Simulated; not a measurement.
# Antifluorite Li₂Te: properties by level of theory

Reference values: lattice constant a 6.517 Å (measured, temperature not stated, not corrected to a static lattice; as tabulated in Syrotyuk et al. (2015), arXiv:1510.06546).

```json
[
 {"level (code)": "HSE06", "lattice constant a (Å)": "6.480", "bulk modulus B0 (GPa)": "27.3", "cohesive energy (eV/atom)": "2.94", "band gap (eV)": "3.20"},
 {"level (code)": "PBE0", "lattice constant a (Å)": "6.482", "bulk modulus B0 (GPa)": "27.5", "cohesive energy (eV/atom)": "2.94", "band gap (eV)": "3.84"},
 {"level (code)": "Hartree–Fock", "lattice constant a (Å)": "6.692", "bulk modulus B0 (GPa)": "24.0", "cohesive energy (eV/atom)": "(withheld)", "band gap (eV)": "8.35"}
]
```

Q: Fill in the missing entries.

A: 
- Hartree–Fock, cohesive energy (eV/atom): 2.16

Computed values are for a static lattice. Spin–orbit coupling is included only where a level's name says +SOC; with heavier elements it mostly lowers gaps and can invert bands.  Band gaps are at the measured cell; bulk moduli and cohesive energies are at each level's own equilibrium volume. The program's density-functional and Hartree–Fock values are scalar-relativistic unless marked +SOC, with PAW data made under PBE.

The program's density-functional and Hartree–Fock values are scalar-relativistic unless marked +SOC, with PAW data made under PBE.

Free atoms are spin-polarised, in the lowest state found; at levels without +SOC their spin–orbit coupling is left out.

Static lattice: no zero-point or thermal effects.
